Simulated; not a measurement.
Take SnO$_{2}$ in the rutile structure (space group P4_2/mnm, No. 136; a = 4.7692 Å, c = 3.2120 Å) as the base. Axes: x, y, z lie along a, b, c of the conventional cell.

All numbers come from PBEsol, without spin-orbit coupling.

The change: an isotropic linear strain of −1.80 %; the atoms relax in the strained cell.

**Question.** Predict the stress tensor and what it implies for the stiffness.

**Answer.** Stress of the strained cell less that of the base (GPa, compression positive):
```
  11.21    0.00    0.00
   0.00   11.21    0.00
   0.00    0.00   14.14
```

Then B = −ΔP/(ΔV/V₀) with ΔV/V₀ = -0.0530 gives secant stiffness values (nonlinear terms included at this strain): B (at held cell shape, above the free-shape value) ≈ 230 GPa.

As a check, the harmonic strain energy −½ V₀ Δσ:ε is 25 meV/atom; the computed energy rise is 23 meV/atom.

No phonon test of stability was made.
